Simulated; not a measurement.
**Cu on the 1x1 (101) surface of anatase TiO2 (cut with top plane O), one in a 2x1 cell, started at the site 'top O'**

Host crystal: anatase TiO2, with a band gap (PBE, scalar-relativistic without spin-orbit coupling).

The numbers are results of PBE (plane waves to 420 eV, PAW), not measurements.

Slab: 37 atoms, 9.4 Å thick at the start under the adsorbate (thin: gaps and levels are the slab's own); k 3x4x1, smearing 0.01 eV, dipole-corrected; 14 atoms held, the rest relaxed; no symmetry held; spin-polarised, ending with about 0.4 μB a cell, a value that depends on the mesh; orders that need a larger cell were not tried, no spin-orbit, no U, no dispersion correction. The slab shows no gap over 0.04 eV on its mesh. At the end it is bonded to 2 O, with the Ti atoms farther off. In PBE it is, or lies within 0.03 eV of, the lowest of the starts that converged.

- adsorption energy against an atom of fcc Cu = 1.74 eV
- work function of the top face = 3.74 eV
- change of the step from the bottom to the top vacuum level, against the clean slab = -1.08 eV
- energy released by relaxation = 1.17 eV
- height of the binding atom over the mean of the host atoms within 0.3 Å of the top one = 0.412 Å
- nearest host atoms of the binding atom = O at 1.87 Å, O at 1.88 Å, O at 2.47 Å
- largest move of a host atom = 0.13 Å
- note = in the relaxation the adsorbate left its starting site by 1.9 Å
- cost = about 80 core-minutes (a rough figure)

A negative adsorption energy means that the adsorbate is more stable on the surface than in its reference.
